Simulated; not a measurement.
Worked example: self-consistent single point of FeNi (R3m, 2 atoms in the cell) in the unnamed code.

Level of theory: PBEsol, default PAW files made with PBE (plane waves; the unnamed code).

```
FeNi
1.0
    1.25164     0.72264     4.11099
   -1.25164     0.72264     4.11099
    0.00000    -1.44527     4.11099
Fe Ni
1 1
Direct
  0.00405   0.00405   0.00405
  0.50000   0.50000   0.50000
```
Moments meant for the start (each program seeds them in its own way; μB, in the order of the atoms Fe Ni): 4.0 2.0.

Reference input (self-consistent single point, DFT, PBEsol, plane waves, default PAW files made with PBE): basis.ecutwfc = 420 eV; kpoints.mp_grid.grid = 9 9 9; hamiltonian.xc = pbesol; hamiltonian.pseudopotentials = {kind: paw} (the program's default PAW files); magnetization.spin_polarized = true; scf.occupations.method = fermi_dirac; scf.occupations.width = 0.1 eV. This run's input differs from it in these lines:

Unnamed-code input:
```diff
@@ -9,3 +9,3 @@
 basis:
-  ecutwfc: 420.0
+  ecutwfc: 735.0
 kpoints:
```

Output, abridged:

```
SCF iter   1: F=—  HF=-10253.946631 eV  |F-HF|=—  |Δ(HF+E_count)|=         —  Δρ=2.10e-1 (↑2.10e-1 ↓9.56e-2)  dr2=2.68e0  dr2_m=4.49e0  M=3.181 μB ∫|m|=3.296 μB  β_m=0.30  ethr=3.10e-3  ⟨swp⟩=5.4  Hψ=15502  notcnv=0
Mixer restart at iter 1: flushing history
all-band conjugate gradients solve this SCF's bands
preconditioner: auto → none
   [... lines left out ...]
SCF iter  14: F=—  HF=-10253.809091 eV  |F-HF|=—  |Δ(HF+E_count)|=   2.63e-8  Δρ=4.10e-6 (↑2.30e-6 ↓4.10e-6)  dr2=5.56e-9  dr2_m=2.63e-10  M=3.096 μB ∫|m|=3.308 μB  β_m=0.71  ethr=8.34e-10  ⟨swp⟩=1.1  Hψ=4215  notcnv=0  defer=106
SCF iter  15: F=-10253.809091 eV  HF=-10253.809091 eV  |F-HF|=6.68e-10  |Δ(HF+E_count)|=  1.75e-10  Δρ=1.18e-6 (↑6.80e-7 ↓1.18e-6)  dr2=6.03e-10  dr2_m=4.35e-11  M=3.096 μB ∫|m|=3.308 μB  ethr=1.63e-11  ⟨swp⟩=5.4  Hψ=15396  notcnv=0
SCF 1 converged in 15 iterations: F = -10253.809091 eV  dr2 = 6.03e-10
Magnetization: 3.0958 μB (18.5479 up, 15.4521 down)
Absolute magnetization: 3.3086 μB (∫|ρ↑−ρ↓|, with the PAW one-centre terms)
Spin contamination: 0.0565 ħ² per cell (⟨S²⟩ above its minimum at these occupations)
Per-site moments (μB) at R_I (Å): [(2.437875271048426, 1.019703031696315), (0.7187699782776276, 1.019703031696315)]
Free energy (F): -10253.809091 eV
Internal energy: -10253.748396 eV  (E = F + TS)
E sigma→0 (E₀):  -10253.778744 eV
Entropy (-TS):   -0.060695 eV (-30.347 meV/atom)
Fermi energy:    18.250595 eV
--- Forces (eV/Å), atoms counted from 1 ---
  atom   1  Fe     0.00000000    -0.00000002    -0.39403386
  atom   2  Ni    -0.00000000     0.00000002     0.39403097
--- Stress (GPa, compression-positive) ---
       -7.594659       0.000000      -0.000000
        0.000000      -7.594659       0.000000
       -0.000000       0.000000      -6.322842
  P = ⅓ Tr σ = -7.1707 GPa (-71.707 kbar)
  The stress holds the Pulay correction. Without it, at fixed plane waves, as pw.x and ABINIT print it: P = -7.1809 GPa
```

The run converged in 15 iterations. Against the reference run the free energy drops by 2.5 meV/atom, the pressure moves little (-7.15 to -7.17 GPa), the largest force hardly changes (0.395 to 0.394 eV/Å) and the size of the net moment stays at 1.55 μB/atom.

The starting cell comes from a database of computed structures (which also holds hypothetical and non-ambient phases and stackings), without a prior relaxation at this level. Its lattice was rescaled by up to half a per cent. One atom was moved a little off its site on purpose. The magnetic order is the one reached from the typed start; others were not searched systematically. The unnamed code's pressure includes its estimate of the finite-basis (Pulay) stress.
